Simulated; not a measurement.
Cell and atoms of molten Ga12Sb12Te36: The frame is taken from the liquid, at a set temperature of 1300 K (mean kinetic temperature of the stretch 1298 K), run with the CHGNet potential and a short-range wall. The volume is set by the preparation, not predicted. It is a model cell: composition and starting density were chosen by hand, and all elements were melted together. Levels lie close to the Fermi energy in this frame, and no moments were tried. The stretch lasted under a few ps.

```
CELL_PARAMETERS angstrom
     12.44155     0.00000     0.00000
      0.00000    12.44155     0.00000
      0.00000     0.00000    12.44155
ATOMIC_POSITIONS crystal
  Ga 0.84019 0.68991 0.15427
  Ga 0.73527 0.20728 0.70933
  Ga 0.14853 0.42121 0.57086
  Ga 0.76803 0.55633 0.95388
  Ga 0.05841 0.68070 0.50184
  Ga 0.09197 0.60355 0.28080
  Ga 0.86238 0.05333 0.36791
  Ga 0.41775 0.17885 0.31492
  Ga 0.76739 0.40935 0.58720
  Ga 0.71893 0.78226 0.70800
  Ga 0.53739 0.54867 0.98407
  Ga 0.04704 0.95862 0.40220
  Sb 0.63612 0.94790 0.03200
  Sb 0.33094 0.18892 0.76921
  Sb 0.53330 0.99472 0.58871
  Sb 0.06677 0.57256 0.02752
  Sb 0.61986 0.18201 0.50568
  Sb 0.86279 0.11098 0.91507
  Sb 0.99443 0.26634 0.55523
  Sb 0.09170 0.84111 0.80286
  Sb 0.44430 0.70765 0.65914
  Sb 0.44728 0.28958 0.01666
  Sb 0.16131 0.29297 0.34825
  Sb 0.29379 0.79921 0.24303
  Te 0.67699 0.96683 0.80107
  Te 0.07353 0.87992 0.17318
  Te 0.73357 0.32123 0.29096
  Te 0.01149 0.15346 0.25054
  Te 0.21220 0.44610 0.15483
  Te 0.72322 0.55709 0.27771
  Te 0.74324 0.40592 0.78681
  Te 0.51695 0.85932 0.27027
  Te 0.95991 0.43130 0.33650
  Te 0.85786 0.62650 0.58951
  Te 0.44005 0.63430 0.15899
  Te 0.21269 0.71425 0.63889
  Te 0.60202 0.75993 0.50032
  Te 0.43489 0.82994 0.02703
  Te 0.39882 0.93878 0.74739
  Te 0.84354 0.85037 0.34329
  Te 0.66470 0.18989 0.00050
  Te 0.08616 0.04942 0.93937
  Te 0.91618 0.41409 0.03574
  Te 0.51291 0.40256 0.21068
  Te 0.86090 0.72952 0.87396
  Te 0.61525 0.11180 0.23818
  Te 0.91784 0.84156 0.58702
  Te 0.83646 0.90028 0.09301
  Te 0.23158 0.30505 0.93430
  Te 0.01168 0.03646 0.63410
  Te 0.52413 0.29847 0.67901
  Te 0.34427 0.96977 0.45354
  Te 0.20772 0.74794 0.98005
  Te 0.05354 0.42349 0.76689
  Te 0.19318 0.14383 0.55381
  Te 0.29341 0.10954 0.17641
  Te 0.43261 0.53500 0.80719
  Te 0.28064 0.60511 0.40466
  Te 0.40242 0.06183 0.94617
  Te 0.52133 0.52907 0.52514
```

All values below come from PBE-D3(BJ), scalar-relativistic without spin-orbit coupling, PAW (unnamed code default set, large-core Te) (plane waves to 420 eV). Sampling: one k-point at (1/4, 1/4, 1/4); Fermi-Dirac width 0.1 eV; no spin polarisation. One k-point is coarse where levels lie close to the Fermi energy, as here: forces can move by some tenths of an eV/Å on a denser mesh.

**Question.** What static pressure (without the ions' kinetic part) does the frame have on this sampling and cutoff?

**Answer.** 12.0 kbar

**Question.** List the forces that the calculation returns.

**Answer.** 
| atom | Fx | Fy | Fz |
|---|---|---|---|
| Ga1 | 0.54 | -0.61 | -0.14 |
| Ga2 | 0.53 | -1.24 | 0.20 |
| Ga3 | 0.63 | 0.61 | -0.07 |
| Ga4 | -0.64 | -0.42 | 0.44 |
| Ga5 | -0.41 | -0.36 | -0.94 |
| Ga6 | -0.27 | 0.37 | 0.07 |
| Ga7 | -1.26 | 1.65 | 0.49 |
| Ga8 | 0.97 | 0.58 | 1.33 |
| Ga9 | 0.17 | 0.41 | -1.89 |
| Ga10 | 0.07 | -0.66 | -0.26 |
| Ga11 | 0.94 | -0.31 | 0.17 |
| Ga12 | 1.23 | -0.40 | -0.37 |
| Sb13 | -1.29 | 0.82 | -0.14 |
| Sb14 | -0.08 | -0.05 | -0.72 |
| Sb15 | 0.74 | -0.98 | -0.77 |
| Sb16 | -0.47 | 0.10 | 0.11 |
| Sb17 | 0.73 | 0.99 | -1.05 |
| Sb18 | 0.51 | -0.27 | -0.64 |
| Sb19 | -1.36 | 0.54 | 0.15 |
| Sb20 | -0.08 | 0.21 | 0.30 |
| Sb21 | 0.21 | -0.18 | 0.32 |
| Sb22 | 0.53 | 0.87 | 0.25 |
| Sb23 | 0.09 | 0.37 | -0.13 |
| Sb24 | -0.60 | 0.09 | 0.66 |
| Te25 | 0.21 | 0.66 | -0.36 |
| Te26 | 0.42 | -0.19 | -0.13 |
| Te27 | -0.37 | 0.05 | -0.07 |
| Te28 | 0.02 | -0.39 | -0.66 |
| Te29 | 0.50 | -0.09 | -0.23 |
| Te30 | 0.03 | 0.10 | 0.43 |
| Te31 | 0.03 | 0.76 | 1.88 |
| Te32 | 0.72 | 0.24 | 0.63 |
| Te33 | 0.19 | 0.27 | 0.44 |
| Te34 | -0.23 | -1.69 | -0.18 |
| Te35 | 0.36 | -0.66 | 0.11 |
| Te36 | -0.11 | 0.14 | 0.37 |
| Te37 | 0.33 | 0.44 | -0.55 |
| Te38 | -0.43 | -0.32 | -0.40 |
| Te39 | -1.16 | -0.60 | 0.74 |
| Te40 | -0.62 | -0.96 | -0.01 |
| Te41 | 0.33 | 0.60 | 0.16 |
| Te42 | -0.05 | -0.02 | -0.01 |
| Te43 | -0.98 | -0.86 | 0.13 |
| Te44 | -0.17 | -0.59 | 0.39 |
| Te45 | 0.36 | 0.02 | 0.04 |
| Te46 | 0.31 | -0.57 | 0.17 |
| Te47 | -0.84 | 0.06 | 0.29 |
| Te48 | 1.46 | 0.17 | 0.21 |
| Te49 | -1.05 | 0.74 | 0.05 |
| Te50 | -0.22 | 0.53 | 0.93 |
| Te51 | -0.85 | 0.39 | 0.39 |
| Te52 | -0.10 | 0.22 | -0.26 |
| Te53 | 0.59 | 0.50 | -0.50 |
| Te54 | 0.06 | -0.31 | 0.00 |
| Te55 | 1.15 | 0.41 | -0.65 |
| Te56 | -0.97 | -0.50 | -1.15 |
| Te57 | -0.35 | -0.32 | 0.51 |
| Te58 | -0.06 | 0.16 | -0.28 |
| Te59 | -0.37 | -0.43 | 0.55 |
| Te60 | 0.41 | -0.12 | -0.36 |
(forces in eV/Å)
